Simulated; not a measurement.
## CdSe: element substitutions

Start from CdSe in the wurtzite structure (space group P6_3mc, No. 186; a = 4.340 Å, c = 7.078 Å).

Each row replaces one element on all its sites; cell and atoms are relaxed.

Method: r2SCAN, no spin-orbit coupling.

Question: Only one of these keeps a band gap. Which?
(A) Cd → Si
(B) Se → W
(C) Se → Rh

Answer: A, Cd → Si. Computed: Se → W: zero; Se → Rh: zero; Cd → Si: 0.20 eV

Spin-orbit coupling, missing from the scalar runs, can matter with W. Stability against distortions was not tested. As relaxed here, CdW, CdRh and SiSe are hypothetical phases, not in the database extracts checked. The final runs are not spin-polarised. CdW (to P6_3/mmc), CdRh (to P6_3/mmc) and SiSe changed shape or symmetry markedly on relaxing and may have left the parent's structure type. CdRh has a high density of states at the Fermi level and may be magnetic at this level. A zero or small gap of SiSe can be the functional's error rather than a property of the material.
